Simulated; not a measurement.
What x(Zn) = 0.667, 12 atoms, P6_3mc does to CdS

Take CdS in the wurtzite structure (space group P6_3mc, No. 186; a = 4.164 Å, c = 6.767 Å) as the base.

The other end (x = 1) is ZnS in the wurtzite structure (space group P6_3mc, No. 186): 19.59 Å³/atom, gap 2.78 eV.

One thing is altered: Zn replaces 66.7 % of the Cd, ordered in a cell of 12 atoms (starting symmetry P6_3mc) and fully relaxed.

Level of theory: Kohn–Sham DFT with the r2SCAN functional, run with PAW and 500 eV plane waves, no spin-orbit coupling. Settings: 10×10×2 k-points, 0.05 eV Fermi–Dirac smearing, for the changed cell.

```json
[
 {"quantity": "shortest interatomic distance", "base": "254.4 pm", "changed": "232.5 pm", "shift": "-21.95 pm"},
 {"quantity": "band gap", "base": "1.63 eV", "changed": "2.04 eV", "shift": "+0.41 eV"},
 {"quantity": "gap character (in this cell's own zone, which can be folded)", "base": "direct at Γ", "changed": "direct at Γ", "shift": "–"},
 {"quantity": "valence-band top at Γ (three highest levels, from the VBM)", "base": "0.00, 0.00, -0.04 eV", "changed": "0.00, 0.00, -0.08 eV", "shift": "–"},
 {"quantity": "mixing energy", "base": "–", "changed": "+30 meV/atom", "shift": "–"},
 {"quantity": "deviation of the volume from the linear (Vegard-type) interpolation", "base": "–", "changed": "-0.5 %", "shift": "–"},
 {"quantity": "bowing parameter b of this ordering, from Eg = [1−x] Eg[0] + x Eg[1] − b x [1−x]", "base": "–", "changed": "1.6 eV", "shift": "–"},
 {"quantity": "mean first-shell distances", "base": "–", "changed": "Cd–S 2.499 Å (shortest in the end compound 2.544 Å), Zn–S 2.363 Å (shortest in the end compound 2.333 Å)", "shift": "–"}
]
```

These are small ordered cells, not random alloys; other orderings at the same x differ. No phonon test of stability was made.
